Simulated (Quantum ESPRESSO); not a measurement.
Checking a run of Quantum ESPRESSO on a sheet of Te2Pt (3 atoms in the cell). The aim is a self-consistent single point with DFT, LDA (PZ), plane waves, GBRV 1.5 ultrasoft (LDA) pseudopotentials.

Cell that was meant: a = 4.0136 Å, b = 4.0136 Å, c = 17.2633 Å, α = 90.00°, β = 90.00°, γ = 120.00°.

Part of the input:

```fortran
ATOMIC_SPECIES
Pt   195.0840  pt_lda_v1.4.uspp.F.UPF
Te   127.6000  te_lda_v1.uspp.F.UPF
CELL_PARAMETERS {bohr}
   4.013564750     0.000000000     0.000000000
  -2.006783320     3.475850740     0.000000000
   0.000000000     0.000000000    17.263273648
ATOMIC_POSITIONS {crystal}
Pt    0.000206000   -0.005744000    0.500065000
Te    0.337147000    0.672619000    0.596023000
```

Log, with long lists cut:

```
     G-vector sticks info
     --------------------
     sticks:   dense  smooth     PW     G-vecs:    dense   smooth      PW
   [... lines left out ...]
        k(    2) = (   0.0000000   0.2309400   0.0000000), wk =   0.1600000
        k(    3) = (   0.0000000   0.4618800   0.0000000), wk =   0.1600000
   [... 10 lines left out ...]

     Dense  grid:    23355 G-vectors     FFT dimensions: (  24,  24, 100)

     Smooth grid:     8145 G-vectors     FFT dimensions: (  18,  18,  72)

     Initial potential from superposition of free atoms

     starting charge      27.4996, renormalised to      28.0000

     negative rho (up, down):  1.484E-01 0.000E+00
     Self-consistent Calculation

     iteration #  1     ecut=    40.00 Ry     beta= 0.30

     negative rho (up, down):  1.658E-01 0.000E+00

     total energy              =    -231.97006007 Ry
     estimated scf accuracy    <       2.51968572 Ry

     iteration #  2     ecut=    40.00 Ry     beta= 0.30

     negative rho (up, down):  1.744E-01 0.000E+00

     total energy              =    -232.72098146 Ry
     estimated scf accuracy    <       1.23600074 Ry

     iteration #  3     ecut=    40.00 Ry     beta= 0.30

     negative rho (up, down):  1.935E-01 0.000E+00

     total energy              =    -232.65757456 Ry
     estimated scf accuracy    <       0.28535152 Ry

   [... 32 blocks of this kind left out ...]

     iteration # 36     ecut=    40.00 Ry     beta= 0.30

     negative rho (up, down):  2.094E-01 0.000E+00

     total energy              =    -232.70977803 Ry
     estimated scf accuracy    <          1.4E-11 Ry

     iteration # 37     ecut=    40.00 Ry     beta= 0.30

     negative rho (up, down):  2.094E-01 0.000E+00
     End of self-consistent calculation

     the Fermi energy is    29.9659 ev

!    total energy              =    -232.70977803 Ry
     estimated scf accuracy    <          4.4E-13 Ry
     smearing contrib. (-TS)   =      -0.00045172 Ry
     internal energy E=F+TS    =    -232.70932631 Ry

     convergence has been achieved in  37 iterations

     negative rho (up, down):  2.094E-01 0.000E+00

     Forces acting on atoms (cartesian axes, Ry/au):

     atom    1 type  1   force =    -0.54609512    0.86521846   -0.05845956
     atom    2 type  2   force =     0.14711338   -0.58566974   19.21711783
     atom    3 type  2   force =     0.39898174   -0.27954872  -19.15865828

     Total force =    27.166230     Total SCF correction =     0.000002

     negative rho (up, down):  2.094E-01 0.000E+00
          total   stress  (Ry/bohr**3)                   (kbar)     P=    43440.68
   0.31349491   0.00224645  -0.00176687        46116.69      330.46     -259.92
   0.00224645   0.30840733  -0.00213055          330.46    45368.28     -313.42
  -0.00176687  -0.00213055   0.26400899         -259.92     -313.42    38837.06

   JOB DONE.
```

Is this run sound? If not, what is wrong?

The run is not sound. The fault is this: cell lengths typed in angstrom where bohr is read. 1 bohr is 0.529 Å, so a mix-up scales every length by 1.89 or 0.529 and the volume by 6.75 or 0.148. To fix it, give the lengths in the unit that the key or card expects. The run converged in 37 iterations without an error; against the sound input the free energy rises by 141 eV/atom and the largest force goes from 2.573 to 494.3 eV/Å. The full log also holds: “WARNING: integrated charge=    28.00001280, expected=    28.00000000” and “WARNING: integrated charge=    28.00001878, expected=    28.00000000”.

The sound input it was made from differs as follows (other fixes are possible):
```diff
-CELL_PARAMETERS {bohr}
-   4.013564750     0.000000000     0.000000000
-  -2.006783320     3.475850740     0.000000000
-   0.000000000     0.000000000    17.263273648
+CELL_PARAMETERS {angstrom}
+   4.013565000     0.000000000     0.000000000
+  -2.006783000     3.475850000     0.000000000
+   0.000000000     0.000000000    17.263273000
```

With that input, the run converged in 19 iterations: free energy E − TS -3590.0408 eV; Fermi level (on the code's own zero) -0.01 eV; pressure averaged over the cell with its vacuum -4.58 GPa; largest force (vector length) 2.573 eV/Å (DFT, LDA (PZ), plane waves, GBRV 1.5 ultrasoft (LDA) pseudopotentials).

On the sound input: the starting cell was generated: these elements placed on a structure prototype, without a prior relaxation; it need not be a known phase or ordering of this composition. Its atoms were displaced at random. Spin polarisation is off. Forces in this geometry exceed 1 eV/Å.
